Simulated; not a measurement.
Input:

End structure of H on monolayer 1H MoS2, one in a 3x3 cell, started at the site 'top S':

```
CELL_PARAMETERS angstrom
      9.55396     0.00000     0.00000
     -4.77698     8.27397     0.00000
      0.00000     0.00000    22.50000
ATOMIC_POSITIONS crystal
  Mo 0.11079 0.22302 0.50038
  Mo 0.11051 0.55550 0.50013
  Mo 0.11080 0.88826 0.50038
  Mo 0.44556 0.22302 0.50038
  Mo 0.44444 0.55556 0.50000
  Mo 0.44444 0.88938 0.50001
  Mo 0.77833 0.22332 0.50013
  Mo 0.77833 0.55550 0.50013
  Mo 0.77827 0.88938 0.50001
  S  0.22238 0.11143 0.56744
  S  0.22303 0.44664 0.56981
  S  0.22303 0.77688 0.56981
  S  0.55695 0.11080 0.56981
  S  0.55694 0.44664 0.56981
  S  0.55571 0.77809 0.56920
  S  0.88719 0.11080 0.56981
  S  0.88905 0.44477 0.56955
  S  0.88719 0.77688 0.56981
  S  0.22238 0.11144 0.43063
  S  0.22172 0.44425 0.43063
  S  0.22174 0.77797 0.43064
  S  0.55586 0.11209 0.43064
  S  0.55586 0.44425 0.43063
  S  0.55572 0.77811 0.43067
  S  0.88957 0.11209 0.43064
  S  0.88905 0.44477 0.43067
  S  0.88957 0.77797 0.43064
  H  0.22231 0.11129 0.62963
```

Set-up: 28 atoms; mesh 2x2x1; 0.01 eV smearing; dipole correction on; single point; on the structure that PBE left under its start's symmetry; spin-polarised, ending with about 1.0 μB a cell; orders that need a larger cell were not tried, no spin-orbit, no U, no dispersion correction. The program's check for a lower electronic state was not made.

A negative adsorption energy means that the adsorbate is more stable on the surface than in its reference.

Q: What change of the step from the bottom to the top vacuum level, against the clean slab does HSE06, at the PBE geometry and the start's symmetry give?

A: -0.45 eV

Q: Estimate the adsorption energy against ½ H2(g) at the same level that HSE06, at the PBE geometry and the start's symmetry returns for this input.

A: 1.99 eV
